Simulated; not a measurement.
The parent structure is ZnS (space group R3m, No. 160; a = 3.7838 Å, c = 27.8997 Å (hexagonal axes)).

Calculations: unnamed code, PBEsol, PAW, cutoff 420 eV, spin-orbit coupling left out.

Carriers are added at fixed cell with a uniform background; the Fermi–Dirac width is that of 300 K.

One change was made to it. Results:

The Fermi level relative to the doped band's edge (positive inside the band; to 0.05 eV) amounts to +1.65 eV; the gap between the host's bands drops by 0.15 eV, from 2.13 eV to 1.98 eV; the gap character is still direct at Γ.

Which change produced these results?
(A) electrons 1.0×10^22 cm⁻³
(B) electrons 2.0×10^21 cm⁻³
(C) electrons 7.0×10^21 cm⁻³

A, electrons 1.0×10^22 cm⁻³. For comparison, the gap between the host's bands in the other runs: electrons 7.0×10^21 cm⁻³ gives 2.02 eV; electrons 2.0×10^21 cm⁻³ gives 2.09 eV.

Charged cell with a jellium background: band edges are those of the host's band count, energies are not comparable with the neutral cell, and many-body gap narrowing is missing. No phonon test of stability was made. This is not the structure that ZnS has at room temperature and ambient pressure.
